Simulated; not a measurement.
The parent structure is ZnGeP₂ in the chalcopyrite structure (space group I-42d, No. 122).

```
CELL_PARAMETERS angstrom
     -2.71213     2.71213     5.35485
      2.71213    -2.71213     5.35485
      2.71213     2.71213    -5.35485
ATOMIC_POSITIONS crystal
  Zn 0.00000 0.00000 0.00000
  Zn 0.75000 0.25000 0.50000
  Ge 0.50000 0.50000 0.00000
  Ge 0.25000 0.75000 0.50000
  P  0.87500 0.87334 0.49834
  P  0.12666 0.62500 0.00166
  P  0.37500 0.37666 0.50166
  P  0.62334 0.12500 0.99834
```

Computed with Kohn–Sham DFT with the PBEsol functional, run with PAW and 420 eV plane waves, without spin-orbit coupling.

Base values:

| Item | Value |
|---|---|
| Hole mass | 0.096 mₑ along c, 0.33 mₑ across (at Γ) |
| Smallest direct gap | 1.24 eV |
| Shortest interatomic distance | 2.334 Å |

Modification: cell and atoms relaxed at a pressure of 4.5 GPa.

Problem. What does the calculation give for the hole mass, smallest direct gap, mean deformation potential ΔEg/Δln V of the fundamental (indirect) gap and shortest interatomic distance after the change?

Solution. The hole mass becomes 0.11 mₑ along c, 0.31 mₑ across (at Γ) (base: 0.096 mₑ along c, 0.33 mₑ across (at Γ)); the smallest direct gap shrinks by 0.11 eV, from 1.24 eV to 1.13 eV; the mean deformation potential ΔEg/Δln V of the fundamental gap, which is indirect and shrinks from 1.07 eV to 0.99 eV, is +1.6 eV; the shortest interatomic distance decreases by 0.034 Å to 2.300 Å.

Load acts through the strain it causes; cell and atoms are relaxed under it. Masses are band curvatures over ±0.01 Å⁻¹ around the edge. Whether these cells are dynamically stable was not tested.
